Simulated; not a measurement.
Consider the adsorption energy of H2O on slab B, per molecule. Reaction: cell B + H2O (gas) → cell A. Negative: the products are lower in energy.

Cell A: a slab of P (black phosphorus, Cmce) cut along (010), 69 atoms, rectangular cell of 8.32 × 13.29 Å (110.6 Å²), symmetry P1 within 0.02 Å, 10.7 Å thick under 16 Å of vacuum, in-plane vectors held at the crystal's; planes from bottom to top: P16 × 4 | O2 | HO | H, its two faces unlike (dipole correction applied), in two layers with no bond between them; added, foreign or displaced atoms, above the top plane: two times O bound to 1 P at 1.51 Å; H2O with no covalent bond to the solid, one of its H atoms in a hydrogen bond to an O on the surface, its O 3.12 Å from the nearest P; against B it holds H2O more, on a cell with 16 atoms a plane; spin state with PBE: run without spin, k-point mesh 3×2×1.
```
H2O3P64
1.0
    8.31659     0.00000     0.00000
    0.00000    13.29292     0.00000
    0.00000     0.00000    26.27009
P O H
64 3 2
Direct
  0.43785   0.00047   0.57232
  0.03592   0.12564   0.29885
  0.21347   0.00033   0.30201
  0.27236   0.13037   0.57739
  0.46394   0.12494   0.38154
  0.03019   0.00040   0.49139
  0.20976   0.12567   0.49433
  0.28411   0.00050   0.38430
  0.46570   0.24772   0.57388
  0.03612   0.37563   0.29985
  0.21382   0.25060   0.30284
  0.29362   0.37372   0.57991
  0.46549   0.37518   0.38170
  0.03372   0.25235   0.49162
  0.21637   0.37523   0.49793
  0.28631   0.25039   0.38505
  0.47004   0.50058   0.57446
  0.03605   0.62524   0.29997
  0.21435   0.50046   0.30364
  0.29329   0.62718   0.57981
  0.46544   0.62562   0.38186
  0.04042   0.50036   0.49580
  0.21639   0.62564   0.49793
  0.28722   0.50037   0.38583
  0.46534   0.75317   0.57422
  0.03581   0.87507   0.29895
  0.21391   0.75019   0.30292
  0.27207   0.87064   0.57751
  0.46390   0.87600   0.38170
  0.03346   0.74847   0.49173
  0.20971   0.87509   0.49443
  0.28637   0.75051   0.38513
  0.96892   0.00046   0.57442
  0.53661   0.12532   0.29931
  0.71428   0.00037   0.30319
  0.79209   0.12667   0.58099
  0.96586   0.12536   0.38139
  0.54048   0.00034   0.49294
  0.71601   0.12530   0.49865
  0.78710   0.00051   0.38544
  0.96493   0.25251   0.57388
  0.53610   0.37527   0.29927
  0.71418   0.25042   0.30293
  0.77136   0.36956   0.57766
  0.96396   0.37562   0.38208
  0.53450   0.24827   0.49167
  0.71081   0.37511   0.49451
  0.78648   0.24996   0.38517
  0.93592   0.50032   0.57519
  0.53597   0.62556   0.29944
  0.71385   0.50045   0.30257
  0.77166   0.63123   0.57799
  0.96389   0.62518   0.38220
  0.53144   0.50034   0.49151
  0.71090   0.62560   0.49482
  0.78459   0.50039   0.38482
  0.96522   0.74832   0.57401
  0.53657   0.87540   0.29947
  0.71420   0.75036   0.30308
  0.79231   0.87416   0.58113
  0.96581   0.87562   0.38148
  0.53454   0.75242   0.49200
  0.71609   0.87540   0.49881
  0.78653   0.75093   0.38531
  0.55748   0.00054   0.61556
  0.04522   0.49953   0.62107
  0.32263   0.51159   0.68350
  0.21432   0.50662   0.66903
  0.33078   0.45526   0.70679
```

Cell B: a slab of P (black phosphorus, Cmce) cut along (010), 66 atoms, rectangular cell of 8.32 × 13.29 Å (110.6 Å²), symmetry Cm within 0.02 Å, 8.3 Å thick under 16 Å of vacuum, in-plane vectors held at the crystal's; planes from bottom to top: P16 × 4 | O2, its two faces unlike (dipole correction applied), in two layers with no bond between them; added, foreign or displaced atoms, above the top plane: two times O bound to 1 P at 1.51 Å; spin state with PBE: run without spin, k-point mesh 3×2×1.
```
OP32
1.0
    8.31659     0.00000     0.00000
    0.00000    13.29292     0.00000
    0.00000     0.00000    24.03229
P O
64 2
Direct
  0.44100   0.00000   0.62524
  0.03623   0.12517   0.32666
  0.21403   0.00000   0.33017
  0.27570   0.13010   0.63096
  0.46450   0.12465   0.41704
  0.03294   0.00000   0.53698
  0.21263   0.12512   0.54022
  0.28502   0.00000   0.42006
  0.46820   0.24778   0.62686
  0.03666   0.37506   0.32712
  0.21429   0.24998   0.33091
  0.29479   0.37343   0.63507
  0.46578   0.37501   0.41684
  0.03692   0.25198   0.53704
  0.21886   0.37485   0.54506
  0.28679   0.25016   0.42079
  0.47131   0.50000   0.62775
  0.03666   0.62494   0.32712
  0.21448   0.50000   0.33133
  0.29479   0.62657   0.63507
  0.46578   0.62499   0.41684
  0.04355   0.50000   0.53849
  0.21886   0.62515   0.54506
  0.28708   0.50000   0.42127
  0.46820   0.75222   0.62686
  0.03623   0.87483   0.32666
  0.21429   0.75002   0.33091
  0.27570   0.86990   0.63096
  0.46450   0.87535   0.41704
  0.03692   0.74802   0.53704
  0.21263   0.87488   0.54022
  0.28679   0.74984   0.42079
  0.97131   0.00000   0.62775
  0.53666   0.12494   0.32712
  0.71448   0.00000   0.33133
  0.79479   0.12657   0.63507
  0.96578   0.12499   0.41684
  0.54355   0.00000   0.53849
  0.71886   0.12515   0.54506
  0.78708   0.00000   0.42127
  0.96820   0.25222   0.62686
  0.53623   0.37483   0.32666
  0.71429   0.25002   0.33091
  0.77570   0.36990   0.63096
  0.96450   0.37535   0.41704
  0.53692   0.24802   0.53704
  0.71263   0.37488   0.54022
  0.78679   0.24984   0.42079
  0.94100   0.50000   0.62524
  0.53623   0.62517   0.32666
  0.71403   0.50000   0.33017
  0.77570   0.63010   0.63096
  0.96450   0.62465   0.41704
  0.53294   0.50000   0.53698
  0.71263   0.62512   0.54022
  0.78502   0.50000   0.42006
  0.96820   0.74778   0.62686
  0.53666   0.87506   0.32712
  0.71429   0.74998   0.33091
  0.79479   0.87343   0.63507
  0.96578   0.87501   0.41684
  0.53692   0.75198   0.53704
  0.71886   0.87485   0.54506
  0.78679   0.75016   0.42079
  0.56088   0.00000   0.67245
  0.06088   0.50000   0.67245
```

Reference: an isolated H2O molecule (singlet) in a box of 11 × 13 × 13 Å.

All numbers come from an electronic-structure code, plane waves with PAW, its PAW set soft_1, cutoff 420 eV, 500 eV for r2SCAN. The structures are at rest with PBE+D3(BJ), within the held lattices; other levels are single points on them. HSE06 runs on coarser k-point meshes, mended by the PBE difference between the two meshes. Neutral cells; Fermi-Dirac smearing of at most 0.05 eV in the solids, energies taken to zero width. The lattices are those relaxed with PBE+D3(BJ), so at other levels the solids can be strained, which adds to the spread. Larger cells are relaxed from a start prepared with the learned potential CHGNet, on a coarser mesh till forces fall under 0.03 eV/Å, which some starts already meet. A dispersion term (D3(BJ), or D4 for r2SCAN) was computed beside these levels and is taken off wherever the name lacks it. Space groups of crystals are read within 0.01 Å. No zero-point or thermal terms. Cells are local rest points, mostly with their start's symmetry. No correction for cell size. The added H2O is held by a hydrogen bond and by dispersion, so the value hangs in part on the treatment of dispersion. Cell B has symmetry Cm within 0.02 Å and got no random move, so less symmetric positions, which may lie lower, weren't tried.

Question: Predict the value from r2SCAN.

Answer: -0.30 eV, for cell B + H2O (gas) → cell A.

Question: How does the value move with the functional?

Answer: 
```tsv
Method	value (eV)	less r2SCAN
PBE	-0.20	0.10
PBE+D3(BJ)	-0.33	-0.03
r2SCAN+D4	-0.36	-0.06
HSE06	-0.23	0.07
```

The levels shown span 0.16 eV, from r2SCAN+D4 (-0.36) to PBE (-0.20).
